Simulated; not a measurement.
A periodic model of liquid or glassy (it is in mid-quench) germanium selenide (Ge24Se36): The frame is taken from the quench, at a set temperature of 585 K (mean kinetic temperature of the ramp that ends there 765 K), run with the CHGNet potential and a short-range wall. The volume is set by the preparation, not predicted. It is a model cell: composition and starting density were chosen by hand, and all elements were melted together. Levels lie close to the Fermi energy in this frame, and no moments were tried. The stretch lasted under a few ps.

```
Ge2Se3
1.0
   12.20275     0.00000     0.00000
    0.00000    12.20275     0.00000
    0.00000     0.00000    12.20275
Ge Se
24 36
Cartesian
 11.07039  10.06064   8.39262
  3.69604   6.82179   9.81067
  0.54734   8.36054   4.24577
  8.38534   7.58674   0.76340
 10.79063   1.72574   8.27724
  4.38279  10.74122  12.14206
  3.85523   9.54973   3.74418
 11.56152   0.16405  10.27524
 11.39874   3.05138   0.10155
  2.57486   6.20839   4.32043
  7.23265   5.96703  10.42536
  7.42807   6.70578   5.08054
  6.57541  11.53777   5.58351
  4.99300   4.66584   5.36574
  4.20421  10.89149   7.45801
  5.74039   2.71091  11.05254
  3.24340   2.01749   5.10690
 11.49124   5.57934   1.94552
  8.03903  11.35558  10.43074
 10.61618  11.74735   5.63875
 12.13013   3.56149   6.00797
  8.86182   4.35451   4.48208
  1.11443   9.76605  10.53882
  8.70282  11.74879   2.15458
  9.09411   0.78509   0.06281
  5.85533  10.56741   9.63958
  2.23227   8.43483   8.86045
  1.86343  10.10752   5.40856
  4.54817  11.53861   2.78640
  2.30190   3.80280   6.60234
  9.98259   3.40549   2.07711
  4.15961   0.74999  10.79390
  5.28965   9.21185   5.66591
  7.47367   9.76361   1.44194
 10.70231   7.89553   2.17029
  7.29158   0.96558   3.60475
  1.44218  11.53439   9.13224
  7.22099   4.61870   6.61164
  7.76013   3.38293  10.07017
  0.76342   4.44051   3.47517
  2.29540   9.56941   0.39538
  8.50640   9.65252   8.88129
  3.67078   3.56474  10.25655
  0.42983   1.12214   0.32329
  1.24895   6.96300   6.21874
  9.59955   6.57597  11.03801
 10.92298   4.00542   8.50093
  3.64468   3.30921   3.28558
  0.39273   1.11988   6.44357
  9.00228   1.05693   7.04967
  6.73073   5.02804   3.32231
 10.92774  11.73731   3.33613
 10.14317   6.20048   4.85127
  3.86723   7.32655   2.79599
  0.24087   5.10374  11.83017
 10.49773  10.23582  11.36272
  5.02470   1.34737   6.61147
  5.80840   5.42120  12.07395
 10.61599   9.34905   6.02666
  5.86990   7.47759   9.06388
```

All values below come from PBE-D3(BJ), scalar-relativistic without spin-orbit coupling, PAW (unnamed code default set, large-core Se) (plane waves to 420 eV). Sampling: one k-point at (1/4, 1/4, 1/4); Fermi-Dirac width 0.05 eV; no spin polarisation. One k-point is coarse where levels lie close to the Fermi energy, as here: forces can move by some tenths of an eV/Å on a denser mesh.

Question: What static pressure (without the ions' kinetic part) does the frame have on this sampling and cutoff?

Answer: -0.26 GPa

Question: What forces act on the atoms?

Answer: 
```tsv
atom	Fx	Fy	Fz
Ge1	-0.89	-0.39	0.24
Ge2	0.07	-1.42	1.03
Ge3	-0.36	0.71	0.72
Ge4	0.50	-0.80	0.60
Ge5	1.28	0.11	0.47
Ge6	0.39	0.25	0.80
Ge7	-0.87	0.81	1.08
Ge8	0.12	0.23	1.22
Ge9	-0.80	0.02	0.21
Ge10	-0.47	-2.33	1.30
Ge11	1.29	-0.59	-0.63
Ge12	0.32	0.68	0.26
Ge13	0.70	0.98	-0.05
Ge14	-0.23	0.11	-0.60
Ge15	-0.57	0.07	-0.08
Ge16	-0.65	0.70	0.04
Ge17	-0.83	-0.79	0.86
Ge18	-0.54	-0.22	-0.36
Ge19	0.09	0.30	0.05
Ge20	0.02	0.93	0.86
Ge21	-0.61	0.86	0.02
Ge22	-0.58	-2.01	0.18
Ge23	-0.41	-1.36	1.22
Ge24	-0.13	0.69	0.38
Se25	-0.20	0.39	0.52
Se26	-1.04	0.10	-0.23
Se27	-0.10	0.21	-0.89
Se28	0.99	0.41	-0.99
Se29	-0.07	-0.11	-0.51
Se30	0.26	-0.14	0.59
Se31	0.16	0.52	-0.42
Se32	0.14	0.05	-0.45
Se33	0.26	0.07	0.31
Se34	0.04	0.45	-0.09
Se35	-0.51	-0.32	-0.93
Se36	0.24	-0.44	-0.21
Se37	0.42	1.67	-0.23
Se38	0.70	-0.08	0.25
Se39	0.58	-0.02	-0.63
Se40	0.61	0.57	-0.62
Se41	-0.11	0.07	0.08
Se42	0.02	-0.64	-1.31
Se43	0.08	-0.14	0.13
Se44	0.38	-0.68	-0.97
Se45	0.18	-0.17	-0.34
Se46	-0.92	0.18	-0.52
Se47	0.05	0.13	0.10
Se48	0.66	0.51	-1.14
Se49	-0.33	-1.26	0.33
Se50	-1.07	-0.95	-1.24
Se51	-0.35	0.26	-0.42
Se52	-0.21	0.09	-1.08
Se53	0.20	1.07	0.65
Se54	0.31	0.82	-1.09
Se55	0.21	0.54	0.67
Se56	1.87	0.48	0.20
Se57	0.63	-1.08	0.12
Se58	-1.04	0.02	1.60
Se59	-0.29	-0.36	-0.39
Se60	0.40	0.22	-0.66
```
(forces in eV/Å)
